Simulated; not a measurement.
A 46-atom cell of Ti vacancy + Ti vacancy in hcp Ti, charge 0, off equilibrium (a step of a relaxation). Computed with PBE, PAW (plane waves to 420 eV). 4×4×4 shifted k-points, no spin polarisation. The relaxation began from host sites. No random moves were made, so the site's symmetry is held.

```
46
Lattice="8.816 0.000 0.000 0.000 10.180 0.000 0.000 0.000 9.303" Properties=species:S:1:pos:R:3 pbc="T T T"
Ti     0.010     3.370     3.522
Ti     1.457     0.811     3.515
Ti    -0.006     1.711     5.814
Ti     0.010     3.370     8.107
Ti     1.457     0.811     8.114
Ti     1.446     4.217     5.814
Ti    -0.055     6.679     1.163
Ti     0.005     8.426     3.499
Ti     1.476     5.854     3.464
Ti     1.392     9.299     1.163
Ti     0.033     6.762     5.814
Ti     0.005     8.426     8.130
Ti     1.476     5.854     8.165
Ti     1.476     9.355     5.814
Ti     2.826     1.790     1.163
Ti     2.953     3.432     3.526
Ti     4.381     0.894     3.436
Ti     4.394     4.331     1.163
Ti     2.917     1.718     5.814
Ti     2.953     3.432     8.103
Ti     4.381     0.894     8.193
Ti     4.408     4.234     5.814
Ti     2.973     6.700     1.163
Ti     2.924     8.452     3.460
Ti     4.404     5.975     3.518
Ti     4.387     9.375     1.163
Ti     2.899     6.769     5.814
Ti     2.924     8.452     8.169
Ti     4.404     5.975     8.111
Ti     4.391     9.335     5.814
Ti     5.878     1.821     1.163
Ti     5.897     3.421     3.487
Ti     7.381     0.880     3.452
Ti     7.304     4.258     1.163
Ti     5.890     1.677     5.814
Ti     5.897     3.421     8.142
Ti     7.381     0.880     8.177
Ti     7.417     4.188     5.814
Ti     5.885     6.780     1.163
Ti     5.892     8.534     3.478
Ti     7.363     5.898     3.503
Ti     7.446     9.312     1.163
Ti     5.896     6.801     5.814
Ti     5.892     8.534     8.151
Ti     7.363     5.898     8.126
Ti     7.364     9.368     5.814
```

**Question.** Which atoms (counted from 1) feel the largest forces, and how much energy is released by the end of this relaxation?

**Answer.** 
```tsv
atom	Fx	Fy	Fz	size (eV/Å)
Ti42	-0.43	0.01	0.00	0.43
Ti7	0.24	0.32	0.00	0.40
Ti10	0.34	-0.05	0.00	0.35
Ti23	-0.15	0.31	0.00	0.35
Ti31	-0.12	-0.32	0.00	0.34
Ti18	0.11	-0.31	0.00	0.32
```
Relaxation lowers the energy by 0.12 eV.
